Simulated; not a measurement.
```
Al
1.0
    2.85654     0.00000     0.00000
   -1.42827     2.47383     0.00000
    0.00000     0.00000    16.38646
Al
7
Direct
  0.00000   0.00000   0.00041
  0.66667   0.33333   0.14393
  0.33333   0.66667   0.28587
  0.00000   0.00000   0.42842
  0.66667   0.33333   0.57035
  0.33333   0.66667   0.71387
  0.66667   0.33333   0.85714
```

All values below come from PBE (plane waves to 420 eV, PAW). Spin–orbit coupling is left out. Its k-point mesh 27×27×7, Fermi–Dirac width 0.1 eV.

### Question
Which polytype is this, and how does it compare with the cubic form?

### Answer
Al 7H (hcccchc), stacking ACBACBC, hexagonality 29 %, space group P-3m1 (a stacking that need not occur in nature); +7 meV/atom against 3C.
